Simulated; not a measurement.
Starting geometry of a relaxation of a model of amorphous Si28Te28, as a machine-learned potential (CHGNet) left it. It is a model cell: composition and starting density were chosen by hand, and all elements were melted together.

```
CELL_PARAMETERS angstrom
     11.71703     0.00000     0.00000
      0.00000    11.71703     0.00000
      0.00000     0.00000    11.71703
ATOMIC_POSITIONS crystal
  Si 0.24592 0.39997 0.61621
  Si 0.03947 0.64794 0.79871
  Si 0.56951 0.03876 0.15656
  Si 0.81128 0.50675 0.14712
  Si 0.82978 0.82689 0.26033
  Si 0.99899 0.59971 0.60668
  Si 0.19371 0.16074 0.89468
  Si 0.18442 0.57706 0.52770
  Si 0.21883 0.59817 0.87573
  Si 0.72803 0.69024 0.15237
  Si 0.34534 0.46492 0.78045
  Si 0.98050 0.14129 0.88000
  Si 0.39530 0.66628 0.79370
  Si 0.58783 0.32094 0.57955
  Si 0.87140 0.07518 0.51967
  Si 0.63617 0.78333 0.99809
  Si 0.88864 0.22422 0.38852
  Si 0.76445 0.00102 0.18475
  Si 0.74934 0.94760 0.41549
  Si 0.08352 0.02683 0.17452
  Si 0.91440 0.13245 0.21146
  Si 0.50435 0.37139 0.13375
  Si 0.66716 0.82147 0.55129
  Si 0.20433 0.61760 0.32855
  Si 0.66450 0.41023 0.24691
  Si 0.09505 0.99612 0.97205
  Si 0.70137 0.30236 0.41189
  Si 0.86308 0.13884 0.71151
  Te 0.34201 0.05526 0.78350
  Te 0.17246 0.86804 0.30412
  Te 0.76867 0.95397 0.96826
  Te 0.98848 0.51174 0.27888
  Te 0.49851 0.51783 0.61175
  Te 0.47283 0.81606 0.44958
  Te 0.88239 0.56580 0.92213
  Te 0.58344 0.10692 0.36776
  Te 0.45442 0.86755 0.08415
  Te 0.50309 0.51378 0.96938
  Te 0.63225 0.72096 0.78529
  Te 0.90080 0.76022 0.49329
  Te 0.28823 0.75510 0.61506
  Te 0.20915 0.54314 0.08649
  Te 0.34994 0.43329 0.28665
  Te 0.01082 0.80878 0.12031
  Te 0.53815 0.19240 0.00832
  Te 0.89505 0.26964 0.04261
  Te 0.72166 0.30883 0.75681
  Te 0.22801 0.18317 0.11308
  Te 0.09979 0.32950 0.77747
  Te 0.84013 0.45438 0.57030
  Te 0.08249 0.31575 0.43199
  Te 0.07048 0.03470 0.59697
  Te 0.67380 0.01299 0.67357
  Te 0.38807 0.21832 0.58549
  Te 0.02387 0.86690 0.78970
  Te 0.60113 0.61475 0.31525
```

The numbers are results of PBE-D3(BJ), scalar-relativistic without spin-orbit coupling, PAW (unnamed code default set, large-core Te) (plane waves to 420 eV), not measurements. Sampling: one k-point at (1/4, 1/4, 1/4); Fermi-Dirac width 0.05 eV; no spin polarisation. The cell may change its volume, not its shape.

Cut-offs for bonds: Si-Si 2.68 Å, Si-Te 3.06 Å, Te-Te 3.31 Å.

**Question.** What does the relaxation do?

**Answer.** The energy falls by 155 meV/atom in 56 steps, and the largest force component goes from 1.13 to 0.025 eV/Å. The calculation finished and met its thresholds. The volume changes by -5.1 %, to 1526.1 Å³ (the energy change holds a step of up to some meV/atom where a fresh plane-wave basis is taken at the new cell). Stress components of up to 1.4 GPa stay. Mean coordination at one set of cut-offs (metal atoms count anions alone where O, N, F or Cl are present): Si 4.54 to 4.00, Te 2.82 to 2.36. A later run seeded with moments lost them.

**Question.** How do the atoms move (Å, apart from the cell's own change and a common shift)?

**Answer.** 
| atom | dx | dy | dz |
|---|---|---|---|
| Si13 | -1.37 | 1.71 | -0.14 |
| Si24 | 1.37 | -0.76 | 0.87 |
| Te40 | 1.59 | -0.20 | -0.09 |
| Si19 | 1.09 | -0.95 | 0.62 |
| Te39 | -1.34 | 0.29 | 0.45 |
| Si8 | -0.13 | -1.33 | 0.02 |
| Te42 | 0.87 | 0.95 | -0.02 |
| Si12 | -1.07 | -0.47 | 0.14 |
| Te43 | 0.35 | -1.07 | 0.30 |
| Te52 | 0.67 | 0.57 | -0.69 |
| Si23 | 0.57 | -0.25 | 0.92 |
| Te30 | -0.26 | 1.04 | 0.19 |
| Te37 | -0.37 | 0.04 | 0.97 |
| Te29 | 0.15 | -0.56 | 0.81 |
| Te34 | 0.88 | 0.05 | 0.31 |
| Te50 | -0.23 | 0.83 | -0.33 |
| Si1 | 0.21 | -0.57 | 0.68 |
| Te38 | 0.25 | -0.66 | -0.56 |
| Te48 | -0.22 | 0.73 | -0.38 |
| Te41 | 0.22 | 0.45 | -0.66 |
| Te49 | -0.24 | -0.73 | -0.20 |
| Si16 | -0.68 | 0.17 | 0.36 |
| Te47 | 0.16 | 0.33 | -0.64 |
| Si20 | -0.07 | 0.69 | -0.21 |
| Te35 | -0.56 | 0.14 | -0.38 |
| Te32 | 0.15 | 0.33 | -0.58 |
| Si26 | -0.65 | -0.12 | 0.02 |
| Te51 | -0.09 | 0.08 | -0.62 |
| Te46 | -0.49 | 0.11 | -0.32 |
| Si4 | 0.07 | 0.43 | -0.40 |
| Si14 | -0.24 | 0.27 | -0.44 |
| Si25 | 0.15 | 0.06 | -0.53 |
| Si28 | -0.47 | -0.16 | -0.21 |
| Si7 | -0.23 | -0.46 | 0.10 |
| Te53 | -0.42 | -0.01 | 0.27 |
| Te33 | -0.28 | 0.33 | -0.21 |
| Si9 | 0.17 | 0.45 | 0.03 |
| Te36 | 0.29 | -0.16 | 0.35 |
| Si27 | -0.18 | 0.01 | -0.44 |
| Te54 | 0.30 | -0.22 | 0.30 |
| Si6 | 0.24 | -0.36 | 0.18 |
| Si15 | 0.43 | -0.16 | -0.04 |
| Si21 | -0.30 | 0.25 | -0.18 |
| Te31 | -0.11 | -0.38 | -0.16 |
| Te44 | 0.09 | -0.35 | 0.14 |
| Si3 | 0.03 | -0.05 | 0.37 |
| Si11 | 0.08 | 0.34 | 0.07 |
| Si10 | -0.23 | 0.18 | 0.17 |
| Te56 | -0.13 | -0.27 | -0.04 |
| Te45 | -0.01 | -0.27 | 0.15 |
| Te55 | 0.20 | -0.04 | -0.18 |
| Si2 | -0.07 | -0.13 | 0.23 |
| Si18 | 0.03 | -0.07 | -0.22 |
| Si17 | -0.21 | -0.03 | 0.03 |
| Si22 | -0.04 | -0.14 | -0.14 |
| Si5 | 0.10 | 0.09 | 0.00 |
